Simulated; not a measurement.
Zinc-blende ZnO (metastable phase) was calculated with BLYP (plane waves, PAW).

Run with plane-wave cutoff 520 eV, 12×12×12 k mesh, Fermi–Dirac smearing 0.01 eV, scalar-relativistic PAW data made under PBE.

Equation-of-state points:

```
V (Å³/atom)  E − E_lowest (meV/atom)
-----------  -----------------------
11.952                         19.14
12.206                          8.19
12.461                          1.97
12.715                          0.00
12.969                          1.83
13.224                          7.07
13.478                         15.37
```

### Question
Fit the third-order Birch–Murnaghan equation and give B0 and B′.

### Answer
V0 = 12.715 Å³/atom, B0 = 120 GPa, B′ = 4.5 (fit to the energies at full precision).

Note: the relaxation could not lower the start's symmetry, so the cell can be a saddle point above a distorted one.

Computing time: very roughly 40 core-seconds.

The program is a first-principles code.
